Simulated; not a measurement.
Response to strain in KBr

Base system: KBr in the rock salt structure (space group Fm-3m, No. 225; a = 6.705 Å). Axes: x, y, z lie along the cube axes.

Strains are applied to the cell and any free atomic positions relax; under biaxial strain the out-of-plane vector relaxes too.

Method: DFT with PBE, PAW potentials and a 420 eV plane-wave cutoff, without spin-orbit coupling.

| biaxial strain, plane normal [001], relaxed out of plane (%) | band gap (eV) |
|---|---|
| -3 | 4.43 |
| -2.5 | ? |
| -2 | 4.39 |
| -1.5 | 4.37 |
| -1 | 4.35 |
| -0.5 | 4.33 |
| 0 | 4.31 |

Question: Fit E_g = E₀ + Dε (ε in %) to the rows shown and predict the withheld row.

Answer: Least squares on the printed values gives E₀ = 4.31 eV, D = -40.0 meV per % of strain (largest residual 0.00 eV); this predicts 4.41 eV, and the run gives 4.41 eV, in agreement.

No phonon test of stability was made.
